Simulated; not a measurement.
**Response to strain in Sc**

Take Sc in the hcp (Mg type) structure (space group P6_3/mmc, No. 194; a = 3.318 Å, c = 5.186 Å; relaxed with 0.1 eV smearing) as the base. Axes: x lies along a and z along c of the hexagonal cell.

Strains are applied to the cell and any free atomic positions relax; under biaxial strain the out-of-plane vector relaxes too.

All numbers come from PBE, no spin-orbit coupling, earlier PAW set.

Notes on the quantities. pressure: mean of the normal stresses, compression positive.

| variant | pressure | shortest interatomic distance |
|---|---|---|
| base | 0.0 GPa | 3.224 Å |
| biaxial strain −2.30 %, plane normal [001], relaxed out of plane | 2.0 GPa | 3.228 Å |
| biaxial strain −2.29 %, plane normal [001], relaxed out of plane | (withheld) | 3.228 Å |
| biaxial strain +0.68 %, plane normal [001], relaxed out of plane | -0.5 GPa | 3.224 Å |
| isotropic strain −0.62 % | (withheld) | 3.204 Å |
| isotropic strain +1.10 % | -1.7 GPa | 3.259 Å |
| uniaxial strain ε_zz = −0.63 % | 0.3 GPa | (withheld) |
| uniaxial strain ε_zz = +4.76 % | -2.2 GPa | 3.318 Å |
| tensor shear ε_yz = +3.97 % | 0.1 GPa | 3.112 Å |
| tensor shear ε_xz = −0.65 % | 0.0 GPa | 3.207 Å |

Task: Some entries are withheld; estimate them.

Result: 
- biaxial strain −2.29 %, plane normal [001], relaxed out of plane, pressure: 1.9 GPa
- isotropic strain −0.62 %, pressure: 1.0 GPa
- uniaxial strain ε_zz = −0.63 %, shortest interatomic distance: 3.211 Å

Stability against distortions was not tested. All final runs are without spin polarisation.
